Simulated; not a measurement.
## Sn, response to strain

The reference is Sn (space group I4_1/amd, No. 141; a = 5.9495 Å, c = 3.2137 Å; relaxed with 0.1 eV smearing). Axes: x, y, z lie along a, b, c of the conventional cell.

Strains are applied to the cell and any free atomic positions relax; under biaxial strain the out-of-plane vector relaxes too.

All numbers come from PBE, without spin-orbit coupling.

Notes on the quantities. energy relative to the base: free energy F; in-plane stress: mean in-plane stress (compression positive).

```json
[
 {"change": "base", "energy relative to the base": "0 meV/atom", "out-of-plane strain": "–", "in-plane stress": "–"},
 {"change": "biaxial strain −0.63 %, plane normal [001], relaxed out of plane", "energy relative to the base": "+0.7 meV/atom", "out-of-plane strain": "+0.33 %", "in-plane stress": "+0.6 GPa"},
 {"change": "biaxial strain +0.24 %, plane normal [001], relaxed out of plane", "energy relative to the base": "+0.1 meV/atom", "out-of-plane strain": "-0.38 %", "in-plane stress": "-0.2 GPa"},
 {"change": "biaxial strain +1.34 %, plane normal [001], relaxed out of plane", "energy relative to the base": "+3.0 meV/atom", "out-of-plane strain": "-1.00 %", "in-plane stress": "-1.2 GPa"},
 {"change": "biaxial strain +2.84 %, plane normal [001], relaxed out of plane", "energy relative to the base": "+13 meV/atom", "out-of-plane strain": "-1.64 %", "in-plane stress": "-2.4 GPa"}
]
```

A biaxial case was relaxed in a doubled cell and then solved in the primitive one, on a different k-mesh. The base was relaxed in the primitive cell, so the out-of-plane strains carry an offset from the mesh that is as large as the effect itself at the smallest strains: the −0.38 % at +0.24 % is mostly this offset, and no Poisson ratio should be read from the small strains. Stability against distortions was not tested.
